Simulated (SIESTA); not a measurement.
Input and output of a self-consistent single point for NbN (Fm-3m, 2 atoms in the cell) (SIESTA)

Computed with GGA PBE, numerical atomic orbitals DZP, PseudoDojo PBE standard norm-conserving potentials (rewritten from UPF to PSML) in SIESTA.

Input:

```
# files in the folder: Nb.psml N.psml (PseudoDojo PBE standard)
SystemName  NbN
SystemLabel nbn

NumberOfAtoms                2
NumberOfSpecies              2
%block ChemicalSpeciesLabel
  1 41 Nb
  2 7 N
%endblock ChemicalSpeciesLabel
LatticeConstant              1.0 Bohr
%block LatticeVectors
     0.000000000    4.147948844    4.147948844
     4.147948844    0.000000000    4.147948844
     4.147948844    4.147948844    0.000000000
%endblock LatticeVectors
AtomicCoordinatesFormat      Bohr
%block AtomicCoordinatesAndAtomicSpecies
     0.000000000    0.000000000    0.000000000  1
     4.147948844    4.147948844    4.147948844  2
%endblock AtomicCoordinatesAndAtomicSpecies

XC.functional                GGA
XC.authors                   PBE
PAO.BasisSize                DZP
PAO.EnergyShift              0.005 Ry
MeshCutoff                   300 Ry
%block kgrid.MonkhorstPack
   17   0   0  0.0
    0  17   0  0.0
    0   0  17  0.0
%endblock kgrid.MonkhorstPack
OccupationFunction           MP
OccupationMPOrder            0
ElectronicTemperature        1578.21 K

MaxSCFIterations             150
SCF.Mixer.Method             Pulay
SCF.Mixer.Weight             0.25
SCF.Mixer.History            6
SCF.DM.Tolerance             1.0E-04
Diag.ParallelOverK           true
WriteForces                  true
```

Output, abridged:

```
reinit: Reading from file input.fdf

reinit: System Name: NbN
reinit: System Label: nbn

coor:   Atomic-coordinates input format  =     Cartesian coordinates
coor:                                            (in Bohr units)

siesta: Atomic coordinates (Bohr) and species
siesta:      0.00000   0.00000   0.00000  1        1
siesta:      4.14795   4.14795   4.14795  2        2

siesta: System type = bulk

initatomlists: Number of atoms, orbitals, and projectors:      2    32    26

siesta: ******************** Simulation parameters ****************************
redata: Spin configuration                          = none
redata: Time-Reversal Symmetry                      = T
redata: Number of Atomic Species                    =        2
redata: Mesh Cutoff                                 =   300.0000 Ry
redata: Net charge of the system                    =     0.0000 |e|
redata: Min. number of SCF Iter                     =        0
redata: Max. number of SCF Iter                     =      150
redata: SCF convergence failure will abort job
redata: SCF mix quantity                            = Hamiltonian
redata: Mix DM or H after convergence               =   F
redata: Recompute H after scf cycle                 =   F
redata: Mix DM in first SCF step                    =   T
redata: No kicks to SCF
redata: DM Mixing Weight for Kicks                  =     0.5000
redata: Require Harris convergence for SCF          =   F
redata: Harris energy tolerance for SCF             =     0.000100 eV
redata: Require DM convergence for SCF              =   T
redata: DM tolerance for SCF                        =     0.000100
redata: Require EDM convergence for SCF             =   F
redata: EDM tolerance for SCF                       =     0.001000 eV
redata: Require H convergence for SCF               =   T
redata: Hamiltonian tolerance for SCF               =     0.001000 eV
redata: Require (free) Energy convergence for SCF   =   F
redata: (free) Energy tolerance for SCF             =     0.000100 eV
redata: Using DFT-D3 dispersion                     =   F
redata: Using Saved Data (generic)                  =   F
redata: Method of Calculation                       = Diagonalization
redata: Electronic Temperature                      =  1578.2100 K
redata: Number of TDED substeps                     =        3
redata: Dynamics option                             = Single-point calculation
redata: Save all siesta data in one NC              =   F
redata: ***********************************************************************

%block SCF.Mixers
  Pulay
%endblock SCF.Mixers

%block SCF.Mixer.Pulay
  # Mixing method
  method pulay
  variant stable

  # Mixing options
  weight 0.2500
  weight.linear 0.2500
  history 6
%endblock SCF.Mixer.Pulay

DM_history_depth set to one: no extrapolation allowed by default for geometry relaxation
Size of DM history Fstack: 1
Total number of electrons:    18.000000
Total ionic charge:    18.000000

* ProcessorY, Blocksize:    1  33

* Orbital distribution balance (max,min):    32    32

 Kpoints in:         2601 . Kpoints trimmed:         2457

siesta: k-grid: Number of k-points = 2457
siesta: k-points from Monkhorst-Pack grid
siesta: k-cutoff (effective) =    26.386 Ang
siesta: k-point supercell and displacements
siesta: k-grid:    17     0     0      0.000
siesta: k-grid:     0    17     0      0.000
siesta: k-grid:     0     0    17      0.000

diag: Algorithm                                     = D&C
diag: Parallel over k                               =   F
diag: Use parallel 2D distribution                  =   F
diag: Parallel block-size                           = 33
diag: Parallel distribution                         =     1 x     1
diag: Used triangular part                          = Lower
diag: Absolute tolerance                            =  0.100E-15
diag: Orthogonalization factor                      =  0.100E-05
diag: Memory factor                                 =  1.0000

superc: Internal auxiliary supercell:     9 x     9 x     9  =     729
superc: Number of atoms, orbitals, and projectors:   1458  23328  18954

                        Single-point calculation

superc: Internal auxiliary supercell:     9 x     9 x     9  =     729
superc: Number of atoms, orbitals, and projectors:   1458  23328  18954

outcell: Unit cell vectors (Ang):
        0.000000    2.195000    2.195000
        2.195000    0.000000    2.195000
        2.195000    2.195000    0.000000

outcell: Cell vector modules (Ang)   :    3.104199    3.104199    3.104199
outcell: Cell angles (23,13,12) (deg):     60.0000     60.0000     60.0000
outcell: Cell volume (Ang**3)        :     21.1511
new_DM -- step:     1
Initializing Density Matrix...

Attempting to read DM from file... Failed...
DM filled with atomic data:

InitMesh: MESH = 30 x 30 x 30 = 27000
InitMesh: Mesh cutoff (required, used) =   300.000   387.201 Ry

stepf: Methfessel-Paxton step function
       Using Hermite-Gauss polynomials of order  0

        iscf     Eharris(eV)        E_KS(eV)     FreeEng(eV)     dDmax    Ef(eV) dHmax(eV)
   scf:    1    -1943.450294    -1970.543919    -1970.549831  0.798128 -2.731824 12.013465
   scf:    2    -1981.561227    -1977.961022    -1977.968705  0.483443 -3.165886  2.577875
   scf:    3    -1978.272836    -1978.212224    -1978.220173  0.110021 -3.410344  0.692551
   scf:    4    -1978.221530    -1978.227683    -1978.235806  0.110814 -3.611310  0.395813
   scf:    5    -1978.215842    -1978.222004    -1978.230124  0.004863 -3.600627  0.499795
   scf:    6    -1978.242723    -1978.237115    -1978.245259  0.018465 -3.654991  0.038019
   scf:    7    -1978.236488    -1978.236996    -1978.245147  0.004748 -3.662042  0.058419
   scf:    8    -1978.237231    -1978.237194    -1978.245340  0.003171 -3.657596  0.003558
   scf:    9    -1978.237194    -1978.237195    -1978.245341  0.000181 -3.657866  0.000002
   scf:   10    -1978.237195    -1978.237195    -1978.245341  0.000001 -3.657864  0.000019

SCF Convergence by DM+H criterion
max |DM_out - DM_in|         :     0.0000005808
max |H_out - H_in|      (eV) :     0.0000186442
SCF cycle converged after 10 iterations

Using DM_out to compute the final energy and forces

siesta: E_KS(eV) =            -1978.2372

siesta: E_KS - E_eggbox =     -1978.2372

siesta: Atomic forces (eV/Ang):
     1    0.000000    0.000000   -0.000000
     2   -0.000000    0.000000    0.000000
   Tot   -0.000000    0.000000    0.000000
   Max    0.000000
   Res    0.000000    sqrt( Sum f_i^2 / 3N )
   Max    0.000000    constrained

Stress tensor Voigt[x,y,z,yz,xz,xy] (kbar):     -133.73     -133.73     -133.73       -0.04       -0.04       -0.04
(Free)E + p*V (eV/cell)    -1976.4799
Target enthalpy (eV/cell)    -1978.2453

siesta: Program's energy decomposition (eV):
siesta: Ebs     =      -448.215664
siesta: Eions   =      3309.796291
siesta: Ena     =       879.279676
siesta: Ekin    =       688.145673
siesta: Enl     =       184.992807
siesta: Eso     =         0.000000
siesta: Edftu   =         0.000000
siesta: DEna    =        17.839958
siesta: DUscf   =         1.506104
siesta: DUext   =         0.000000
siesta: Ex      =      -408.770707
siesta: Ec      =       -31.434414
siesta: Exc     =      -440.205121
siesta: Eharris =     -1978.237195
siesta: Etot    =     -1978.237195
siesta: FreeEng =     -1978.245341

siesta: Stress tensor (static) (eV/Ang**3):
siesta:    -0.083467   -0.000023   -0.000023
siesta:    -0.000023   -0.083467   -0.000023
siesta:    -0.000023   -0.000023   -0.083467

siesta: Cell volume =         21.151130 Ang**3

siesta: Pressure (static):
siesta:                Solid            Molecule  Units
siesta:           0.00090907          0.00090907  Ry/Bohr**3
siesta:           0.08346689          0.08346689  eV/Ang**3
siesta:         133.72869327        133.72869327  kBar
```

The run converged in 10 iterations.

The starting cell has typed, rounded lattice constants, without a prior relaxation at this level. Spin polarisation is off. Values carry the incompleteness of an atom-centred basis. With a pressure of about 13 GPa the cell is away from its equilibrium volume at this level.

Cost on one core of a shared machine: roughly 90 s.
